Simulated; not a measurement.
# By hand: energy of one spin order of Co (hcp, P6₃/mmc) over another

This concerns the energy of one spin order of Co (hcp, P6₃/mmc) over another. The value is E(A) − E(B), in meV per atom.

A: Co (hcp, P6₃/mmc), 2 atoms in the cell; spin state with PBE: parallel moments, net moment 3.2 μB a cell.
```yaml
crystal:
  lattice:
    - [2.49344, 0.00000, 0.00000]
    - [-1.24672, 2.15938, 0.00000]
    - [0.00000, 0.00000, 4.03696]
  atoms:
    - { symbol: Co, position: [0.33333, 0.66667, 0.75000] }
    - { symbol: Co, position: [0.66667, 0.33333, 0.25000] }
```

B: Co (hcp, P6₃/mmc), 2 atoms in the cell; spin state with PBE: run without spin. Conventional cell: a = 2.458 Å, b = 2.458 Å, c = 3.960 Å, α = 90.00°, β = 90.00°, γ = 120.00°.

Method: PAW, neutral cells at 0 K with nuclei at rest, on structures from PBE. The program runs with its PAW set soft_1. Other levels take these structures. The lattices are those relaxed with PBE, so at other levels the solids can be strained. A dispersion term (D3(BJ), or D4 for r2SCAN) was computed beside these levels and is taken off wherever the name lacks it. No search over spin orders was made beyond those shown. The state moves with the level: A has a net moment of 3.5 μB with r2SCAN and 3.2 μB with PBE.

Total energies of the cells in eV, at zero smearing width. They compare only within one column; the weights balance every element.

| cell | atoms | weight | r2SCAN |
|---|---|---|---|
| A: Co (hcp) | 2 | +1 | -10263.03979 |
| B: Co (hcp) | 2 | −1 | -10262.01310 |

r2SCAN: (-10263.03979) − (-10262.01310) = -1.027 eV; dividing by 2 atoms gives -513 meV/atom.
